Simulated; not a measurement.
**CsPbCl3 in the cubic perovskite structure (space group Pm-3m, No. 221)**

```
CELL_PARAMETERS angstrom
      5.61876     0.00000     0.00000
      0.00000     5.61876     0.00000
      0.00000     0.00000     5.61876
ATOMIC_POSITIONS crystal
  Cs 0.00000 0.00000 0.00000
  Pb 0.50000 0.50000 0.50000
  Cl 0.00000 0.50000 0.50000
  Cl 0.50000 0.50000 0.00000
  Cl 0.50000 0.00000 0.50000
```

The values are results of PBEsol (PAW; 420 eV plane waves; spin-orbit coupling left out), earlier PAW set, not measurements. Γ-centred 6×6×6 mesh, Fermi–Dirac width 0.05 eV.

```json
{
  "volume_per_atom": "35.48 Å³",
  "density": "4.18 g/cm³",
  "band_gap": "1.84 eV, direct at R",
  "Electron mass (degenerate bands, along [100])": "0.10, 0.83, 0.83 mₑ",
  "Hole mass (principal values)": "0.18 mₑ",
  "Lowest conduction-band minima above the VBM": "R along ⟨111⟩ 1.84 eV; Γ 3.25 eV",
  "total_energy": "-4106.596 eV/atom (σ→0; compares only within this code and set-up)"
}
```

Spin-orbit coupling, missing from the scalar runs, can matter with Pb. Masses are band curvatures over ±0.01 Å⁻¹ around the edge. No phonon test of stability was made. Many cubic perovskites are stable only at high temperature; tilts and polar distortions were not tested. This is not the structure that CsPbCl3 has at room temperature and ambient pressure.
